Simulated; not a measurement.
MoPt₂ (Immm, No. 71) was calculated with rVV10 (plane waves, PAW).

Settings: plane-wave cutoff 500 eV, no spin polarisation, scalar-relativistic PAW data made under PBE.

Computed at the level's own relaxed cell.

Q: Give the computed volume per atom.

A: 
volume per atom: 15.83 Å³/atom

Note: the relaxation could not lower the start's symmetry, so the cell can be a saddle point above a distorted one.

Spin–orbit coupling is not included.

Computed values are for the static lattice.

The result took about 24 core-minutes (a rough figure).

The program is a code for electronic structure.
